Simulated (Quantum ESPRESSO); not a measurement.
Quantum ESPRESSO run on CdSe (P6_3mc, 16 atoms in the cell): self-consistent single point.

Computed with PBE, GBRV 1.5 ultrasoft (PBE) pseudopotentials (plane waves; Quantum ESPRESSO).

The change in words: 1 x 2 x 1 supercell, mesh divided and rounded up; K_POINTS: automatic 5 5 2 0 0 0 → automatic 5 3 2 0 0 0. Reference geometry:
```
CELL_PARAMETERS angstrom
      4.36969     0.00000     0.00000
     -2.18485     3.78426     0.00000
      0.00000     0.00000    14.30525
ATOMIC_POSITIONS crystal
  Cd 0.00000 0.00000 0.00000
  Cd 0.00000 0.00000 0.50000
  Cd 0.66667 0.33333 0.75018
  Cd 0.33333 0.66667 0.25018
  Se 0.00000 0.00000 0.81216
  Se 0.00000 0.00000 0.31216
  Se 0.66667 0.33333 0.56329
  Se 0.33333 0.66667 0.06329
```

Reference input (self-consistent single point, DFT, PBE, plane waves, GBRV 1.5 ultrasoft (PBE) pseudopotentials): ecutwfc = 40 Ry; ecutrho = 200 Ry; occupations = smearing; smearing = gaussian; degauss = 0.019992 Ry; potentials = {Cd: cd_pbe_v1.uspp.F.UPF, Se: se_pbe_v1.uspp.F.UPF}; K_POINTS = automatic 5 5 2 0 0 0; conv_thr = 1e-10 Ry. This run's input differs from it in these lines:

```diff
@@ -9,6 +9,4 @@
 &SYSTEM
-    ibrav = 4
-    celldm(1) = 8.2575187890
-    celldm(3) = 3.273743562193
-    nat = 8
+    ibrav = 0
+    nat = 16
     ntyp = 2
@@ -28,11 +26,23 @@
 Cd    0.0000000000    0.0000000000    0.0000000000
+Cd    0.0000000000    0.5000000000    0.0000000000
 Cd    0.0000000000    0.0000000000    0.5000000000
-Cd    0.6666666667    0.3333333333    0.7501800000
-Cd    0.3333333333    0.6666666667    0.2501800000
+Cd    0.0000000000    0.5000000000    0.5000000000
+Cd    0.6666660000    0.1666660000    0.7501800000
+Cd    0.6666660000    0.6666660000    0.7501800000
+Cd    0.3333340000    0.3333340000    0.2501800000
+Cd    0.3333340000    0.8333340000    0.2501800000
 Se    0.0000000000    0.0000000000    0.8121600000
+Se    0.0000000000    0.5000000000    0.8121600000
 Se    0.0000000000    0.0000000000    0.3121600000
-Se    0.6666666667    0.3333333333    0.5632900000
-Se    0.3333333333    0.6666666667    0.0632900000
+Se    0.0000000000    0.5000000000    0.3121600000
+Se    0.6666660000    0.1666660000    0.5632900000
+Se    0.6666660000    0.6666660000    0.5632900000
+Se    0.3333340000    0.3333340000    0.0632900000
+Se    0.3333340000    0.8333340000    0.0632900000
 K_POINTS {automatic}
-5 5 2  0 0 0
+5 3 2  0 0 0
+CELL_PARAMETERS {angstrom}
+   4.3696910000     0.0000000000     0.0000000000
+  -4.3696910000     7.5685260000     0.0000000000
+   0.0000000000     0.0000000000    14.3052470000
```

Output, abridged:

```
     Self-consistent Calculation

     iteration #  1     ecut=    40.00 Ry     beta= 0.70

     Threshold (ethr) on eigenvalues was too large:
     Diagonalizing with lowered threshold

     negative rho (up, down):  1.725E-01 0.000E+00

     total energy              =   -1267.01734121 Ry
     estimated scf accuracy    <       0.73311048 Ry

     iteration #  2     ecut=    40.00 Ry     beta= 0.70

     negative rho (up, down):  1.772E-01 0.000E+00

     total energy              =   -1267.26693532 Ry
     estimated scf accuracy    <       0.37792413 Ry

     iteration #  3     ecut=    40.00 Ry     beta= 0.70

     negative rho (up, down):  1.787E-01 0.000E+00

     total energy              =   -1267.33917339 Ry
     estimated scf accuracy    <       0.00423909 Ry

   [... 9 blocks of this kind left out ...]

     iteration # 13     ecut=    40.00 Ry     beta= 0.70

     negative rho (up, down):  1.789E-01 0.000E+00

     total energy              =   -1267.34112680 Ry
     estimated scf accuracy    <          2.8E-10 Ry

     iteration # 14     ecut=    40.00 Ry     beta= 0.70

     negative rho (up, down):  1.789E-01 0.000E+00
     End of self-consistent calculation

     the Fermi energy is     5.0668 ev

!    total energy              =   -1267.34112680 Ry
     estimated scf accuracy    <          2.9E-11 Ry
     smearing contrib. (-TS)   =      -0.00068523 Ry
     internal energy E=F+TS    =   -1267.34044157 Ry

     convergence has been achieved in  14 iterations

     negative rho (up, down):  1.789E-01 0.000E+00

     Forces acting on atoms (cartesian axes, Ry/au):

     atom    1 type  1   force =     0.00000000    0.00007138   -0.00020789
     atom    2 type  1   force =     0.00000000    0.00007388   -0.00020781
     atom    3 type  1   force =     0.00000000   -0.00007288   -0.00020593
     atom    4 type  1   force =     0.00000000   -0.00007219   -0.00020648
     atom    5 type  1   force =     0.00000000    0.00006724    0.00027545
   [... lines left out ...]
     Total force =     0.008650     Total SCF correction =     0.000016
   [... lines left out ...]

     negative rho (up, down):  1.789E-01 0.000E+00
          total   stress  (Ry/bohr**3)                   (kbar)     P=        2.81
   0.00002339   0.00000000   0.00000000            3.44        0.00        0.00
   0.00000000   0.00002015   0.00000000            0.00        2.96        0.00
   0.00000000   0.00000000   0.00001369            0.00        0.00        2.01

   JOB DONE.
```

The run converged in 14 iterations. Against the reference run the free energy drops by 1.4 meV/atom, the pressure moves little (0.30 to 0.28 GPa) and the largest force stays at 0.079 eV/Å. The crystal is the same in both runs, so these shifts are numerical: rounding up makes the k-mesh slightly denser along the doubled axis, and the FFT grid differs too.

The starting cell was generated: these elements placed on a structure prototype, without a prior relaxation; it need not be a known phase or ordering of this composition. Its lattice was rescaled by a random factor within 2.5 % of one. The run gives no clean gap (levels at the Fermi energy touch, overlap or are partly filled at this smearing), which alone does not show that the compound is a metal.

Cost on one core of a shared machine: roughly 10 min.
